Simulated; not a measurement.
## Response to strain in ZnSnP2

The reference is ZnSnP2 in the chalcopyrite structure (space group I-42d, No. 122; a = 5.7023 Å, c = 11.4355 Å). Axes: x, y, z lie along a, b, c of the conventional cell.

Strains are applied to the cell and any free atomic positions relax; under biaxial strain the out-of-plane vector relaxes too.

Levels (PAW): PBE (420 eV, without spin-orbit coupling); r2SCAN (500 eV, without spin-orbit coupling).

The base cell above is that of PBE; each level relaxes its own structures.

| case | band gap, PBE | band gap, r2SCAN |
|---|---|---|
| biaxial strain −0.23 %, plane normal [001], relaxed out of plane | 0.68 eV | ___ |
| biaxial strain +2.22 %, plane normal [001], relaxed out of plane | 0.45 eV | 1.02 eV |
| isotropic strain −2.83 % | 1.10 eV | ___ |
| uniaxial strain ε_zz = −5.79 % | 0.81 eV | 1.01 eV |
| tensor shear ε_yz = +1.85 % | 0.53 eV | 1.08 eV |
| tensor shear ε_yz = +2.44 % | 0.47 eV | ___ |

Task: Some entries are withheld; estimate them.

Result: 
- biaxial strain −0.23 %, plane normal [001], relaxed out of plane, band gap, r2SCAN: 1.25 eV
- isotropic strain −2.83 %, band gap, r2SCAN: 1.40 eV
- tensor shear ε_yz = +2.44 %, band gap, r2SCAN: 1.01 eV

PBE lies below r2SCAN in every row, by 0.20 eV to 0.57 eV. They disagree on the order of uniaxial strain ε_zz = −5.79 % and biaxial strain −0.23 %, plane normal [001], relaxed out of plane and of some other pairs, a few of which lie only about 0.01 eV apart in r2SCAN.

Stability against distortions was not tested.
